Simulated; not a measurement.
Results of PBE-D3(BJ) (plane waves, PAW) for rock-salt LuN.

Settings: plane-wave cutoff 500 eV, scalar-relativistic PAW data made under PBE.

Computed at the level's own relaxed cell.

Task: Estimate the volume per atom and lattice constant a that the calculation returns.

Result: 
- volume per atom: 13.17 Å³/atom
- lattice constant a: 4.723 Å

Spin–orbit coupling is not included.

The computed numbers hold no vibrational or temperature effects.

It cost very roughly 16 core-seconds of CPU time.
